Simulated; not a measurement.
Starting geometry of a relaxation of a model of amorphous Al$_{28}$O$_{42}$H, as a machine-learned potential (CHGNet) left it. It is a model cell: composition and starting density were chosen by hand, and all elements were melted together. Formal charges leave 1 electron over.

```
Al28HO42
1.0
    9.16418     0.00000     0.00000
    0.00000     9.16418     0.00000
    0.00000     0.00000     9.16418
Al O H
28 42 1
Direct
  0.24586   0.53506   0.87754
  0.38936   0.06611   0.74591
  0.96162   0.05523   0.87202
  0.19163   0.87282   0.99017
  0.84373   0.16904   0.36074
  0.74288   0.08968   0.64979
  0.52590   0.27378   0.37848
  0.33417   0.75883   0.29567
  0.41877   0.04647   0.11700
  0.65874   0.91881   0.28976
  0.63784   0.25889   0.07976
  0.17532   0.19271   0.48587
  0.04582   0.56183   0.25831
  0.92200   0.35883   0.08446
  0.63470   0.89047   0.90936
  0.30128   0.50905   0.52716
  0.18121   0.86442   0.56322
  0.86779   0.73966   0.46281
  0.48077   0.34686   0.69618
  0.73550   0.54677   0.85978
  0.00167   0.72172   0.77750
  0.23480   0.22578   0.95523
  0.29205   0.36051   0.20834
  0.75724   0.48615   0.50663
  0.04568   0.93978   0.25301
  0.99174   0.36173   0.71959
  0.42805   0.71932   0.75407
  0.86693   0.73467   0.09961
  0.93285   0.55976   0.42290
  0.69583   0.67159   0.51387
  0.81246   0.46026   0.69496
  0.72772   0.30856   0.43136
  0.03155   0.25817   0.92035
  0.52236   0.78381   0.34755
  0.49854   0.42954   0.51638
  0.51431   0.35618   0.19945
  0.34295   0.86671   0.13420
  0.32298   0.27303   0.39177
  0.31203   0.71771   0.58159
  0.07268   0.73553   0.14144
  0.86035   0.69445   0.90279
  0.28014   0.17628   0.13821
  0.07183   0.53659   0.79354
  0.86839   0.84055   0.29570
  0.56414   0.09644   0.99297
  0.74028   0.38092   0.96302
  0.07219   0.89547   0.82183
  0.78020   0.98446   0.81600
  0.56360   0.17082   0.65832
  0.28037   0.72205   0.89052
  0.18675   0.86753   0.36980
  0.03019   0.11031   0.37388
  0.24960   0.04356   0.59792
  0.33859   0.25320   0.78648
  0.59269   0.67691   0.85594
  0.28197   0.41667   0.01528
  0.02802   0.99338   0.06603
  0.38050   0.51511   0.73507
  0.26348   0.56813   0.32786
  0.08335   0.37920   0.20691
  0.81278   0.21489   0.17212
  0.69745   0.84859   0.09578
  0.13848   0.36571   0.57766
  0.54169   0.07938   0.28024
  0.87565   0.54459   0.14612
  0.75458   0.01882   0.46280
  0.28856   0.03238   0.91640
  0.49630   0.90443   0.75944
  0.91978   0.17494   0.68686
  0.99973   0.78777   0.59182
  0.58452   0.72311   0.42704
```

The numbers are results of PBE, scalar-relativistic without spin-orbit coupling (plane waves to 420 eV, PAW), not measurements. Sampling: the zone centre alone; Fermi-Dirac width 0.02 eV; collinear spin, started from a total moment of 1 μB (at the end a net moment of 1.0 μB). The cell is held.

Neighbours within Al-Al 2.66 Å, Al-O 2.38 Å, Al-H 1.82 Å, O-O 1.58 Å, O-H 1.16 Å, H-H 0.90 Å count as bonded. Two cations that share two anions don't count as bonded, nor two that share one unless they lie closer than Al-Al 2.59 Å.

Problem. What does the relaxation do?

Solution. The energy falls by 5 meV/atom in 12 steps, and the largest force component goes from 0.54 to 0.021 eV/Å. The run converged. Stress components of up to 2.5 GPa stay. Mean coordination at one set of cut-offs (metal atoms count anions alone where O, N, F or Cl are present): Al 4.64 to 4.64, O 3.12 to 3.12, H 1.00 to 1.00.

Problem. How do the atoms move (Å, apart from the cell's own change and a common shift)?

Solution. 
```csv
atom,dx,dy,dz
Al24,0.19,0.01,-0.03
O31,0.16,0.05,-0.03
Al20,-0.11,-0.09,-0.08
O29,0.15,0.05,0.01
Al19,0.10,0.09,0.07
O35,-0.12,-0.03,-0.01
O50,0.10,0.04,0.07
O41,-0.07,-0.10,0.01
O51,-0.12,-0.03,0.02
O47,-0.02,-0.11,0.04
Al21,-0.08,-0.08,0.01
O38,-0.03,-0.09,-0.06
O67,-0.07,0.01,-0.09
O30,0.06,-0.05,-0.07
O37,-0.06,0.06,0.06
Al1,0.06,0.06,0.05
O70,-0.07,0.04,0.05
Al26,0.07,-0.03,0.05
O43,0.06,0.00,0.07
Al8,-0.04,0.03,0.07
Al17,-0.08,0.02,0.04
O58,-0.04,0.07,-0.02
O46,0.06,-0.05,0.02
H71,-0.06,-0.04,-0.02
O65,-0.02,-0.02,0.07
O40,-0.01,-0.02,-0.07
O39,-0.05,0.05,0.00
Al9,0.00,0.03,0.07
O54,0.05,0.05,-0.02
Al13,0.06,0.01,-0.03
Al28,-0.03,-0.05,-0.02
O42,-0.03,-0.02,-0.05
Al2,0.02,0.05,-0.03
Al22,0.03,0.01,-0.05
Al25,-0.02,0.05,-0.03
Al16,-0.03,0.02,0.05
O33,0.03,-0.02,-0.05
O69,0.03,-0.01,-0.05
Al18,0.04,0.02,-0.04
O55,-0.01,0.05,-0.03
Al7,-0.03,0.00,0.04
O32,0.03,0.04,0.01
Al3,0.04,-0.03,-0.01
O36,-0.01,-0.05,0.00
Al23,0.00,-0.04,-0.02
O61,0.00,-0.04,0.02
O49,0.01,0.02,-0.04
O45,-0.03,-0.02,0.02
O68,0.01,0.04,-0.02
O53,-0.04,0.01,0.01
Al27,0.00,0.03,-0.02
O44,-0.01,0.02,-0.03
O56,0.03,0.01,0.01
O34,-0.02,0.01,0.03
O48,0.01,0.03,0.02
O57,-0.01,0.02,-0.02
O62,-0.03,-0.02,0.00
Al5,-0.01,0.01,0.03
Al11,0.01,-0.03,0.01
O59,-0.02,0.02,0.01
O64,0.01,-0.01,0.02
O60,0.00,-0.01,-0.02
O52,-0.01,0.02,-0.01
Al14,-0.01,-0.01,0.02
Al12,-0.02,0.00,0.01
Al4,0.01,0.00,-0.01
Al15,0.00,-0.01,-0.01
Al6,0.00,0.00,0.01
Al10,0.01,-0.01,0.00
O66,-0.01,0.00,0.01
O63,0.01,0.00,0.00
```
